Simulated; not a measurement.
The reference is V$_{3}$Ge in the A15 (Cr3Si type) structure (space group Pm-3n, No. 223; a = 4.7045 Å).

The values are results of PBEsol (PAW, scalar-relativistic without spin-orbit coupling), not measurements.

For the base:

```
Property              Result
-------------------  -------
Lattice parameter a  4.705 Å
```

One thing is altered: a hydrostatic pressure of 3 GPa.

Q: Predict the new lattice parameter a.

A: The lattice parameter a decreases by 0.023 Å, from 4.705 Å to 4.682 Å.

Load acts through the strain it causes; cell and atoms are relaxed under it. No phonon test of stability was made. Seeded moments were not kept for the base. The final runs are not spin-polarised.
